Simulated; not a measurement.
CdSe (wurtzite), pyramidal I {10-11} plane, cut in the gap of 1.53 Å between Cd and Se layers, slip along 1/3<11-20>. One fault in a tilted periodic cell of 20 layers (16.765 Å high, held); atoms relax along the normal alone, which with the held height raises the peaks somewhat. Slip vector 4.383 Å long. k-points: Γ-centred 6×3×2 mesh; occupations: Fermi-Dirac, 0.050 eV; spin polarisation not allowed. Scalar-relativistic, no spin-orbit coupling.

Question: Predict the shape of the fault-energy line (peak, inner minima, steepest slope) from PBE.

Answer: 
* **highest fault energy on the line**: 735 mJ/m² at 0.50 of the slip
* **inner minima (faults that can rest on this line)**: none on the points computed
* **steepest rise (ideal shear stress of rigid slip, from neighbouring points)**: 4.9 GPa
* **pressure of the held cell at the peak**: 1.11 GPa
(fraction of slip, γ (mJ/m²)): (0.000, 0); (0.083, 109); (0.167, 287); (0.250, 447); (0.333, 587); (0.417, 693); (0.500, 735); (0.583, 693); (0.667, 587); (0.750, 447); (0.833, 287); (0.917, 109)
